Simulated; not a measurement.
Consider the following.

```
BN
1.0
    4.65992     0.09053     0.01747
   -2.25156     3.89210    -0.04921
    0.01009    -0.02701     2.57118
B N
1 1
Cartesian
  0.00505  -0.01350   1.28559
  0.00000   0.00000   0.00000
```

This is a hypothetical crystal of straight B–N chains, not a known phase of BN. The cell is strained and held fixed. No spin polarisation.

The values are results of an electronic-structure code, PBE, PAW, cutoff 420 eV, scalar-relativistic without spin-orbit coupling, not measurements. Settings: 8×8×12 k-points, 0.05 eV Fermi–Dirac smearing.

Task: What band gap does the calculation give?

Result: 3.69 eV.

Task: What is the computed gap character?

Result: Indirect, X (0, 0, ½) → R (0, −½, ½). The lowest empty level at U (½, −½, ½) is practically as low as at R.
